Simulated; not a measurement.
```
CELL_PARAMETERS angstrom
      3.66429     0.00000     0.00000
     -1.83214     3.17337     0.00000
      0.00000     0.00000    26.96000
ATOMIC_POSITIONS crystal
  S  0.66667 0.33333 0.33657
  Sn 0.00000 0.00000 0.39161
  S  0.33333 0.66667 0.44654
  S  0.66667 0.33333 0.55581
  Zr 0.33333 0.66667 0.60950
  S  0.00000 0.00000 0.66330
```

Levels used, each named beside its values: PBE+D3(BJ) (plane waves to 420 eV, PAW); PBE+D3(BJ) with spin-orbit coupling (plane waves to 420 eV, PAW); HSE06 (plane waves to 420 eV, PAW). Geometries and values that name no level are of the first. Values not marked SOC have no spin–orbit coupling. Its k-point mesh 9×9×1, Fermi–Dirac width 0.01 eV. HSE06 ran on meshes of its own (9×9×1); its edges and gaps are taken over the mesh and over extra points off it, mostly where PBE has its edges. A dipole correction is on.

Question: Name the layers and their stacking, and give its binding, gap and band alignment.

Answer: ZrS2 (1×1) on SnS2 (1×1), started at antiparallel, shifted by (1/3,2/3) (SnS2 octahedral (1T); ZrS2 octahedral (1T); facing atoms over hollows or bridges; layers strained to one cell).
* **step of the vacuum level across the stack (top less bottom)**: -0.04 eV
* **in-plane strain of ZrS2 against the same sheet relaxed alone**: +0.4 %
* **interaction energy of the frozen layers**: -20.0 meV/Å²
* **interaction energy without the D3 term at this geometry**: +4.1 meV/Å²
* **PBE gap over the mesh and listed points off it**: 1.08 eV, indirect (lowest direct gap 1.63 eV)
* **valence and conduction edges under the vacuum level of the lower face**: 6.49 and 5.41 eV
* **HSE06 gap at the same geometry**: 1.89 eV
* **PBE+SOC gap at the same geometry**: 1.04 eV
* **valence and conduction offsets, upper less lower, from the shift of the potential inside the sheets**: +0.30 and -0.12 eV
* **pair of offsets from the separate layers' vacuum levels**: +0.34 and -0.08 eV
* **alignment**: type I (straddling)
